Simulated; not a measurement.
rock-salt TiN (1 1 1) on Si0.875Ge0.125, ordered (1 1 1), Ga on 2 of 4 substrate sites at each interface (film strained to the substrate, started from cuts of the bulks and a machine-learned relaxation; slabs Ge4Si32Ga4 and N28Ti28, which can lie off the formulas)

A periodic stack without vacuum, rock-salt TiN (1 1 1) on Si0.875Ge0.125, ordered (1 1 1), Ga on 2 of 4 substrate sites at each interface (film strained to the substrate, started from cuts of the bulks and a machine-learned relaxation; slabs Ge4Si32Ga4 and N28Ti28, which can lie off the formulas): substrate slab Ge4Si32Ga4, film N28Ti28, surface cells [[1, -1], [0, 1]] and [[-2, 3], [-1, -2]], film strained by -2.1 and -2.1 %, outermost planes Si/GeSi and N/Ti as cut, which need not be the usual terminations and can put a slab off its formula.

The start was prepared with a machine-learned potential, and the result is one local minimum, with the in-plane cell held and forces under 0.04 eV/Å; the film can end far from its bulk form.

Computed with PBE (plane waves to 420 eV, PAW). No spin–orbit coupling; the runs are not spin-polarised; PBE gaps are too small against experiment. Its k-point mesh 4×4×1, Fermi–Dirac width 0.05 eV.

* **interface area**: 52.4 Å²
* **period**: 25.69 Å
* **heights between the nearest atoms of the two slabs at the two interfaces**: 1.68 and 1.98 Å
* **Si–Ti contacts across the interfaces within 1.22 times the sum of covalent radii**: 13, mean 2.81 Å
* **Ga–Ti contacts across the interfaces within 1.22 times the sum of covalent radii**: 9, mean 2.90 Å
* **Ge–Ti contacts across the interfaces within 1.22 times the sum of covalent radii**: 3, mean 2.94 Å
* **Ga–N contacts across the interfaces within 1.22 times the sum of covalent radii**: 2, mean 2.06 Å
* **Si–N contacts across the interfaces**: also present, at the N-faced interface, and shorter than the Ga–N ones

```yaml
crystal:
  lattice:
    - [7.77854, -0.00004, 0.04500]
    - [-3.88941, 6.73648, 0.00465]
    - [-0.17087, -2.70257, 25.67402]
  atoms:
    - { symbol: Ge, position: [0.95868, 0.91373, 0.05106] }
    - { symbol: Si, position: [0.49848, 0.44886, 0.05176] }
    - { symbol: Ga, position: [0.25948, 0.58083, 0.04354] }
    - { symbol: Ga, position: [0.87091, 0.19133, 0.04445] }
    - { symbol: Si, position: [0.50838, 0.94332, 0.05174] }
    - { symbol: Si, position: [0.01095, 0.47773, 0.10194] }
    - { symbol: Si, position: [0.83924, 0.53598, 0.04071] }
    - { symbol: Si, position: [0.32003, 0.09704, 0.04250] }
    - { symbol: Ge, position: [0.65115, 0.30877, 0.18615] }
    - { symbol: Si, position: [0.18781, 0.84242, 0.18814] }
    - { symbol: Si, position: [0.99835, 0.97061, 0.14926] }
    - { symbol: Si, position: [0.49933, 0.47780, 0.14702] }
    - { symbol: Si, position: [0.18313, 0.31359, 0.18565] }
    - { symbol: Si, position: [0.67537, 0.81798, 0.18181] }
    - { symbol: Si, position: [0.50237, 0.96414, 0.14718] }
    - { symbol: Si, position: [0.00974, 0.49220, 0.18898] }
    - { symbol: Ge, position: [0.36758, 0.70082, 0.30756] }
    - { symbol: Si, position: [0.86801, 0.20509, 0.30536] }
    - { symbol: Si, position: [0.68549, 0.35756, 0.28017] }
    - { symbol: Si, position: [0.20208, 0.87671, 0.28122] }
    - { symbol: Si, position: [0.86677, 0.70591, 0.30828] }
    - { symbol: Si, position: [0.37460, 0.21156, 0.31715] }
    - { symbol: Si, position: [0.20073, 0.34763, 0.27842] }
    - { symbol: Si, position: [0.69790, 0.85967, 0.27513] }
    - { symbol: Ge, position: [0.05657, 0.08712, 0.42858] }
    - { symbol: Si, position: [0.55991, 0.59105, 0.44253] }
    - { symbol: Si, position: [0.38681, 0.73202, 0.40235] }
    - { symbol: Si, position: [0.88396, 0.24548, 0.39790] }
    - { symbol: Si, position: [0.56299, 0.07693, 0.43179] }
    - { symbol: Si, position: [0.05751, 0.58901, 0.43169] }
    - { symbol: Si, position: [0.87415, 0.73352, 0.40177] }
    - { symbol: Si, position: [0.39950, 0.25033, 0.40809] }
    - { symbol: Ga, position: [0.74468, 0.43725, 0.55773] }
    - { symbol: Ga, position: [0.26869, 0.01979, 0.55719] }
    - { symbol: Si, position: [0.07197, 0.14437, 0.52011] }
    - { symbol: Si, position: [0.56693, 0.61606, 0.54058] }
    - { symbol: Si, position: [0.21954, 0.47682, 0.55913] }
    - { symbol: Si, position: [0.77580, 0.96461, 0.56068] }
    - { symbol: Si, position: [0.58794, 0.08918, 0.52268] }
    - { symbol: Si, position: [0.07739, 0.64780, 0.52385] }
    - { symbol: N, position: [0.58489, 0.60964, 0.63204] }
    - { symbol: N, position: [0.73432, 0.33242, 0.62915] }
    - { symbol: N, position: [0.86248, 0.03539, 0.62682] }
    - { symbol: N, position: [0.16373, 0.46546, 0.62591] }
    - { symbol: N, position: [0.29976, 0.17346, 0.62857] }
    - { symbol: N, position: [0.44276, 0.89508, 0.63218] }
    - { symbol: N, position: [0.01535, 0.75461, 0.63201] }
    - { symbol: N, position: [0.69999, 0.12260, 0.72063] }
    - { symbol: N, position: [0.84160, 0.83707, 0.72168] }
    - { symbol: N, position: [0.98707, 0.54994, 0.72084] }
    - { symbol: N, position: [0.27059, 0.97899, 0.72113] }
    - { symbol: N, position: [0.41183, 0.69049, 0.72139] }
    - { symbol: N, position: [0.55652, 0.40529, 0.72137] }
    - { symbol: N, position: [0.12644, 0.26239, 0.71979] }
    - { symbol: N, position: [0.81390, 0.63514, 0.81795] }
    - { symbol: N, position: [0.95596, 0.34872, 0.81761] }
    - { symbol: N, position: [0.09939, 0.06295, 0.81777] }
    - { symbol: N, position: [0.38409, 0.49094, 0.81767] }
    - { symbol: N, position: [0.52694, 0.20542, 0.81774] }
    - { symbol: N, position: [0.67034, 0.92067, 0.81773] }
    - { symbol: N, position: [0.24298, 0.77859, 0.81780] }
    - { symbol: N, position: [0.92538, 0.14704, 0.91449] }
    - { symbol: N, position: [0.07254, 0.86467, 0.91542] }
    - { symbol: N, position: [0.21461, 0.57682, 0.91424] }
    - { symbol: N, position: [0.49879, 0.00604, 0.91583] }
    - { symbol: N, position: [0.64199, 0.71913, 0.91448] }
    - { symbol: N, position: [0.78317, 0.43357, 0.91351] }
    - { symbol: N, position: [0.35632, 0.29006, 0.91582] }
    - { symbol: Ti, position: [0.63309, 0.85713, 0.67015] }
    - { symbol: Ti, position: [0.78621, 0.58169, 0.67025] }
    - { symbol: Ti, position: [0.92712, 0.29416, 0.66817] }
    - { symbol: Ti, position: [0.21396, 0.72403, 0.66839] }
    - { symbol: Ti, position: [0.36018, 0.43068, 0.66929] }
    - { symbol: Ti, position: [0.50152, 0.14683, 0.66776] }
    - { symbol: Ti, position: [0.06821, 0.00145, 0.66798] }
    - { symbol: Ti, position: [0.75516, 0.37834, 0.76863] }
    - { symbol: Ti, position: [0.90020, 0.09416, 0.76848] }
    - { symbol: Ti, position: [0.04146, 0.80387, 0.76903] }
    - { symbol: Ti, position: [0.32449, 0.23347, 0.76862] }
    - { symbol: Ti, position: [0.47168, 0.95055, 0.76887] }
    - { symbol: Ti, position: [0.61441, 0.66460, 0.76957] }
    - { symbol: Ti, position: [0.18522, 0.51997, 0.76844] }
    - { symbol: Ti, position: [0.87037, 0.89242, 0.86622] }
    - { symbol: Ti, position: [0.01481, 0.60685, 0.86601] }
    - { symbol: Ti, position: [0.15645, 0.31993, 0.86680] }
    - { symbol: Ti, position: [0.44146, 0.74723, 0.86668] }
    - { symbol: Ti, position: [0.58515, 0.46273, 0.86617] }
    - { symbol: Ti, position: [0.72658, 0.17608, 0.86653] }
    - { symbol: Ti, position: [0.29919, 0.03509, 0.86776] }
    - { symbol: Ti, position: [0.98152, 0.40487, 0.95808] }
    - { symbol: Ti, position: [0.12395, 0.11679, 0.96263] }
    - { symbol: Ti, position: [0.27445, 0.83347, 0.96243] }
    - { symbol: Ti, position: [0.55679, 0.26512, 0.96374] }
    - { symbol: Ti, position: [0.69874, 0.97305, 0.96057] }
    - { symbol: Ti, position: [0.84125, 0.68993, 0.95854] }
    - { symbol: Ti, position: [0.41423, 0.54638, 0.95948] }
```
